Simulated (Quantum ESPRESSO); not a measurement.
**A self-consistent single point of RhCl₃ (C2/m, 8 atoms in the cell) with Quantum ESPRESSO**

Computed with LDA (PZ), GBRV 1.5 ultrasoft (LDA) pseudopotentials (plane waves; Quantum ESPRESSO).

Input:

```fortran
&control
  calculation = 'scf',
  prefix = 'run',
  outdir = './out',
  pseudo_dir = './',
  verbosity = 'high',
  tprnfor = .true.,
  tstress = .true.,
/
&system
  ibrav = 0,
  nat = 8,
  ntyp = 2,
  ecutwfc = 40,
  ecutrho = 320,
  occupations = 'fixed',
  nbnd = 40,
/
&electrons
  conv_thr = 1e-10,
  mixing_beta = 0.4,
/
ATOMIC_SPECIES
Rh   102.9055  rh_lda_v1.4.uspp.F.UPF
Cl    35.4500  cl_lda_v1.4.uspp.F.UPF
CELL_PARAMETERS angstrom
   3.0002750000    -5.1965500000     0.0000000000
   3.0002750000     5.1965500000     0.0000000000
  -1.9598730000     0.0000000000     5.8831260000
ATOMIC_POSITIONS angstrom
Rh    3.0002750000    3.4646438160    0.0000000000
Rh    3.0002750000   -3.4646438160    0.0000000000
Cl    4.0540868231   -1.8261716010    1.3129372294
Cl   -0.0134098231    1.8261716010    4.5701887706
Cl   -0.0134098231   -1.8261716010    4.5701887706
Cl    4.0540868231    1.8261716010    1.3129372294
Cl    3.1490738454    0.0000000000    4.5663647387
Cl    0.8916031546    0.0000000000    1.3167612613
K_POINTS automatic
4 4 3  0 0 0
```

The program printed (abridged):

```
     Message from routine setup:
     using ibrav=0 with symmetry is DISCOURAGED, use correct ibrav instead
     G-vector sticks info
     --------------------
     sticks:   dense  smooth     PW     G-vecs:    dense   smooth      PW
     Sum        2839    1417    421               119665    42323    6917

     bravais-lattice index     =            0
     lattice parameter (alat)  =      11.3393  a.u.
     unit-cell volume          =    1237.9723 (a.u.)^3
     number of atoms/cell      =            8
     number of atomic types    =            2
     number of electrons       =        72.00
     number of Kohn-Sham states=           40
     kinetic-energy cutoff     =      40.0000  Ry
     charge density cutoff     =     320.0000  Ry
     scf convergence threshold =      1.0E-10
     mixing beta               =       0.4000
     number of iterations used =            8  plain     mixing
     Exchange-correlation=  SLA  PZ   NOGX NOGC
                           (   1   1   0   0   0   0   0)

     crystal axes: (cart. coord. in units of alat)
               a(1) = (   0.500006  -0.866022   0.000000 )
               a(2) = (   0.500006   0.866022   0.000000 )
               a(3) = (  -0.326619   0.000000   0.980442 )

     reciprocal axes: (cart. coord. in units 2 pi/alat)
               b(1) = (  0.999989 -0.577352  0.333131 )
               b(2) = (  0.999989  0.577352  0.333131 )
               b(3) = ( -0.000000  0.000000  1.019948 )

     ./rh_lda_v1.4.uspp.F.UPF
     Pseudo is Ultrasoft + core correction, Zval = 15.0
     Using radial grid of  969 points,  7 beta functions with:
     Q(r) pseudized with  8 coefficients,  rinner =    1.200   1.200   1.200
                                                       1.200   1.200

     ./cl_lda_v1.4.uspp.F.UPF
     Pseudo is Ultrasoft + core correction, Zval =  7.0
     Using radial grid of  909 points,  6 beta functions with:
   [... lines left out ...]
         1        Rh     tau(   1) = (  0.1666400  0.8333600  0.0000000  )
         2        Rh     tau(   2) = (  0.8333600  0.1666400  0.0000000  )
         3        Cl     tau(   3) = (  0.9242200  0.5728000  0.2231700  )
         4        Cl     tau(   4) = (  0.0757800  0.4272000  0.7768300  )
         5        Cl     tau(   5) = (  0.4272000  0.0757800  0.7768300  )
         6        Cl     tau(   6) = (  0.5728000  0.9242200  0.2231700  )
         7        Cl     tau(   7) = (  0.7783100  0.7783100  0.7761800  )
         8        Cl     tau(   8) = (  0.2216900  0.2216900  0.2238200  )

     number of k points=    17
                       cart. coord. in units 2pi/alat
        k(    1) = (   0.0000000   0.0000000   0.0000000), wk =   0.0416667
        k(    2) = (   0.0000000   0.0000000   0.3399826), wk =   0.0833333
        k(    3) = (   0.2499972   0.1443381   0.0832827), wk =   0.1666667
   [... 14 lines left out ...]

     Dense  grid:   119665 G-vectors     FFT dimensions: (  72,  72,  72)

     Smooth grid:    42323 G-vectors     FFT dimensions: (  45,  45,  48)

     Initial potential from superposition of free atoms

     starting charge      70.9998, renormalised to      72.0000

     negative rho (up, down):  1.914E-01 0.000E+00
     Self-consistent Calculation

     iteration #  1     ecut=    40.00 Ry     beta= 0.40
     Davidson diagonalization with overlap

---- Real-time Memory Report at c_bands before calling an iterative solver
           615 MiB given to the printing process from OS
           138 MiB allocation reported by mallinfo(arena+hblkhd)
------------------
     ethr =  1.00E-02,  avg # of iterations =  2.0

     Threshold (ethr) on eigenvalues was too large:
     Diagonalizing with lowered threshold

     Davidson diagonalization with overlap

---- Real-time Memory Report at c_bands before calling an iterative solver
           692 MiB given to the printing process from OS
           176 MiB allocation reported by mallinfo(arena+hblkhd)
------------------
     ethr =  9.57E-04,  avg # of iterations =  1.3

     negative rho (up, down):  1.934E-01 0.000E+00

     total energy              =    -542.57107177 Ry
     estimated scf accuracy    <       0.72877662 Ry

     iteration #  2     ecut=    40.00 Ry     beta= 0.40
     Davidson diagonalization with overlap

   [... lines left out ...]
     estimated scf accuracy    <       0.03047957 Ry

   [... 9 blocks of this kind left out ...]

     iteration # 13     ecut=    40.00 Ry     beta= 0.40
     Davidson diagonalization with overlap

---- Real-time Memory Report at c_bands before calling an iterative solver
           716 MiB given to the printing process from OS
           195 MiB allocation reported by mallinfo(arena+hblkhd)
------------------
     ethr =  4.63E-12,  avg # of iterations =  2.0

     negative rho (up, down):  1.921E-01 0.000E+00

     total energy              =    -542.78836808 Ry
     estimated scf accuracy    <          3.7E-10 Ry

     iteration # 14     ecut=    40.00 Ry     beta= 0.40
     Davidson diagonalization with overlap

---- Real-time Memory Report at c_bands before calling an iterative solver
           716 MiB given to the printing process from OS
           195 MiB allocation reported by mallinfo(arena+hblkhd)
------------------
     ethr =  5.14E-13,  avg # of iterations =  3.6

     negative rho (up, down):  1.921E-01 0.000E+00
     End of self-consistent calculation

          k = 0.0000 0.0000 0.0000 (  5291 PWs)   bands (ev):

   -41.5298 -41.5281 -41.5097 -41.5080 -41.5020 -41.4966 -11.1008 -10.0278
   -10.0012  -9.9993  -9.9887  -9.9834  -0.8602  -0.8081  -0.3707  -0.3275
    -0.3218  -0.2254   0.0503   0.0678   0.8041   0.8420   0.8751   1.1212
     2.1909   2.6354   2.6768   2.9770   2.9841   3.0920   3.4162   3.8035
     3.9170   3.9959   4.3143   4.3695   6.1221   6.2621   6.4767   6.5179

     occupation numbers
     1.0000   1.0000   1.0000   1.0000   1.0000   1.0000   1.0000   1.0000
     1.0000   1.0000   1.0000   1.0000   1.0000   1.0000   1.0000   1.0000
     1.0000   1.0000   1.0000   1.0000   1.0000   1.0000   1.0000   1.0000
     1.0000   1.0000   1.0000   1.0000   1.0000   1.0000   1.0000   1.0000
     1.0000   1.0000   1.0000   1.0000   0.0000   0.0000   0.0000   0.0000

          k = 0.0000 0.0000 0.3400 (  5298 PWs)   bands (ev):

   -41.5298 -41.5281 -41.5097 -41.5080 -41.5019 -41.4966 -11.0206 -10.1404
   -10.0036  -9.9999  -9.9864  -9.9841  -0.8090  -0.4346  -0.3485  -0.3485
    -0.2828  -0.2451   0.0623   0.0758   0.6642   0.8056   0.9881   1.1708
     2.0127   2.3384   2.6528   2.7170   2.9458   2.9477   3.4172   3.8373
     3.8897   4.1949   4.3245   4.3509   6.1607   6.2255   6.5210   6.5517

     occupation numbers
     1.0000   1.0000   1.0000   1.0000   1.0000   1.0000   1.0000   1.0000
     1.0000   1.0000   1.0000   1.0000   1.0000   1.0000   1.0000   1.0000
     1.0000   1.0000   1.0000   1.0000   1.0000   1.0000   1.0000   1.0000
     1.0000   1.0000   1.0000   1.0000   1.0000   1.0000   1.0000   1.0000
     1.0000   1.0000   1.0000   1.0000   0.0000   0.0000   0.0000   0.0000

   [... 15 blocks of this kind left out ...]

     highest occupied, lowest unoccupied level (ev):     4.6327    6.0226

!    total energy              =    -542.78836808 Ry
     estimated scf accuracy    <          8.9E-11 Ry

     The total energy is the sum of the following terms:
     one-electron contribution =    -310.56723839 Ry
     hartree contribution      =     185.17233509 Ry
     xc contribution           =    -115.73547968 Ry
     ewald contribution        =    -301.65798509 Ry

     convergence has been achieved in  14 iterations

     negative rho (up, down):  1.921E-01 0.000E+00

     Forces acting on atoms (cartesian axes, Ry/au):

     atom    1 type  1   force =     0.00000000   -0.00008656    0.00000000
     atom    2 type  1   force =    -0.00000000    0.00008656   -0.00000000
     atom    3 type  2   force =     0.00503069   -0.00910305   -0.01773395
     atom    4 type  2   force =    -0.00503069    0.00910305    0.01773395
     atom    5 type  2   force =    -0.00503069   -0.00910305    0.01773395
     atom    6 type  2   force =     0.00503069    0.00910305   -0.01773395
     atom    7 type  2   force =     0.01072830    0.00000000    0.01833277
     atom    8 type  2   force =    -0.01072830    0.00000000   -0.01833277

     Total force =     0.050922     Total SCF correction =     0.000034

     negative rho (up, down):  1.921E-01 0.000E+00
          total   stress  (Ry/bohr**3)                   (kbar)     P=      -47.06
  -0.00032281   0.00000000   0.00000183          -47.49        0.00        0.27
   0.00000000  -0.00032487   0.00000000            0.00      -47.79        0.00
   0.00000183   0.00000000  -0.00031207            0.27        0.00      -45.91

   JOB DONE.
```

The run converged in 14 iterations.

The starting cell comes from a database of computed structures (which also holds hypothetical and non-ambient phases and stackings), without a prior relaxation at this level. With a pressure of about -5 GPa the cell is away from its equilibrium volume at this level.

Cost on one core of a shared machine: roughly 2 min.
